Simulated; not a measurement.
```xyz
40
Lattice="5.5739 0.0000 0.0000 0.0000 5.2437 0.0000 0.0000 0.0000 16.2219" Properties=species:S:1:pos:R:3 pbc="T T T"
Ga    -0.0399     0.0191     0.0635
N     -0.0138     1.9524     0.0206
Ga     3.7559     2.6410     0.0635
N      3.7298     4.5743     0.0206
Ga     2.7993    -0.0296     1.6150
N      2.7739     1.9479     1.6125
Ga     0.9166     2.5922     1.6150
N      0.9420     4.5697     1.6125
Ga     0.0043    -0.0276     3.2301
N     -0.0036     1.9482     3.2354
Ga     3.7116     2.5942     3.2301
N      3.7195     4.5701     3.2354
Ga     2.7895    -0.0278     4.8411
N      2.7841     1.9475     4.8378
Ga     0.9264     2.5940     4.8411
N      0.9318     4.5693     4.8378
Ga     0.0026    -0.0278     6.4481
N     -0.0028     1.9475     6.4514
Ga     3.7133     2.5940     6.4481
N      3.7188     4.5693     6.4514
Ga     2.7913    -0.0276     8.0590
N      2.7834     1.9482     8.0538
Ga     0.9247     2.5942     8.0590
N      0.9325     4.5701     8.0538
Ga     0.0124    -0.0296     9.6742
N     -0.0130     1.9479     9.6767
Ga     3.7036     2.5922     9.6742
N      3.7290     4.5697     9.6767
Ga     2.7470     0.0191    11.2256
N      2.7731     1.9524    11.2686
Ga     0.9689     2.6410    11.2256
N      0.9428     4.5743    11.2686
Mg    -0.0163     0.0561    12.9159
O      0.0667     2.0721    12.8952
Mg     3.7322     2.6780    12.9159
O      3.6492     4.6939    12.8952
Mg     2.7706     0.0561    14.5951
O      2.8536     2.0721    14.6159
Mg     0.9453     2.6780    14.5951
O      0.8623     4.6939    14.6159
```

All values below come from PBE (plane waves to 420 eV, PAW). Spin–orbit coupling is left out; PBE gaps are too small against experiment. Its k-point mesh 4×5×2, Fermi–Dirac width 0.01 eV.

Problem. This cell holds two materials in layers. Name them, and give its gap.

Solution. A (11-20) superlattice of 8 layers of GaN and 2 of MgO (both in the wurtzite type), in-plane lattice that of GaN; the cell holds Ga16N16Mg4O4 (MgO held in this type, which need not be the stable form).
```
Item                                                                 Result
------------------------------------------------------------------  -------
PBE gap of the superlattice over the mesh and listed points off it  1.74 eV
```
